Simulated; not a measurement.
Ag with two functionals, uniaxial strain ε_xx = −1.43 %

Consider Ag in the fcc (Cu type) structure (space group Fm-3m, No. 225; a = 4.148 Å; relaxed with 0.1 eV smearing). Axes: x, y, z lie along the cube axes.

(Cell as relaxed with PBE.)

Levels (PAW): PBE (420 eV, spin-orbit coupling left out); r2SCAN (500 eV, scalar-relativistic without spin-orbit coupling).

Each level relaxes its own structure.

```
base                      PBE    r2SCAN
-------------------  --------  --------
volume per atom      17.85 Å³  17.28 Å³
lattice parameter a   4.148 Å   4.104 Å
band gap                 zero      zero
```

One thing is altered: uniaxial strain ε_xx = −1.43 %, all other strain components held at zero; the atoms relax in the strained cell.

| quantity | PBE | r2SCAN |
|---|---|---|
| pressure (mean of the normal stresses, compression positive) | 1.4 GPa | [?] |
| shortest interatomic distance | 2.912 Å | [?] |
| energy relative to the base (free energy F) | +1.3 meV/atom | [?] |

Question: What does r2SCAN give?

Answer: 
- pressure (mean of the normal stresses, compression positive), r2SCAN: 1.6 GPa
- shortest interatomic distance, r2SCAN: 2.881 Å
- energy relative to the base (free energy F), r2SCAN: +1.4 meV/atom

PBE's pressure lies 0.2 GPa below r2SCAN's; PBE's shortest interatomic distance lies 0.031 Å above r2SCAN's (1.1 %). Neither level is exact; r2SCAN is the comparison here, not a measurement.

Whether these cells are dynamically stable was not tested.
